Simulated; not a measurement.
System: interstitial H in zinc-blende BAs (charge state +1). The step: several atoms move together, H the farthest; the atom moves 1.72 Å along (0.00, -0.25, 0.25) of the unit cell; the moving atom starts with neighbours As at 1.67; B at 1.26 Å and ends with As at 1.67; B at 1.25 Å. A PBE band (plane-wave PAW, one k-point at (0.250, 0.250, 0.250), 64 host sites, 37 SCF runs with any check of the saddle's order, static, no finite-size correction) gives a forward barrier of 0.28 eV. The saddle point's order was not checked, and it lies on a symmetry element of the cell, where a band can be held. The charge state is imposed; whether it is stable for some Fermi level was not computed. Sites that were not tried may lie lower.

Single points at the band's start and saddle point can refine it. Rough cost of one point, in units of the band's mean SCF on the same machine:

| Level | Cost of one point |
|---|---|
| PBE, a 2×2×2 k-point mesh shifted by half a step | about 4 |
| r2SCAN at 500 eV, one k-point at (0.250, 0.250, 0.250) | about 2 |

### Question
Which of these move the barrier by more than 0.1 eV, and how far does each move it?

### Answer
PBE, a 2×2×2 k-point mesh shifted by half a step: -0.15 eV; r2SCAN at 500 eV, one k-point at (0.250, 0.250, 0.250): +0.06 eV. Each functional is compared with PBE at the same k-points.

The program is a first-principles code.
